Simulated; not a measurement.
For AlB2-type YB₂, LDA (plane waves, PAW) gives:

| Quantity | Result |
|---|---|
| lattice constant a | 3.246 Å |
| lattice parameter c | 3.802 Å |

Task: What does PBE-D4 (plane waves, PAW) give for the same quantities?

Result: 
- lattice constant a: 3.269 Å (increases by 0.7 %)
- lattice parameter c: 3.815 Å (rises by 0.3 %)

Changes are worked out from the printed values.

Unless a cell is named, each level is at its own relaxed cell (LDA 11.56, PBE-D4 11.77 Å³/atom).

The program's density-functional and Hartree–Fock values are scalar-relativistic unless marked +SOC, with PAW data made under PBE.
